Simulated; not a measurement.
## The (110) surface of LaB6 in its 1x1 cell (cut with top plane 2 B, bottom plane 2 B), outermost plane spacing 1.17 Å in the ideal cut (one of several cuts of this face), with 4 B a cell over the bulk's ratio

Calculation: PBE (plane waves to 420 eV, PAW).

Slab: 25 atoms, B22La3, 10.0 Å thick at the start (thin: gaps and levels are the slab's own); k 9x7x1, smearing 0.1 eV, dipole-corrected; all atoms relaxed; start symmetry kept, larger cells not searched; no spin, no spin-orbit, no U.

The work function of the top face comes out as 5.43 eV. The energy released by relaxation is 1.95 eV and the cost is around 4 core-minutes (rough).
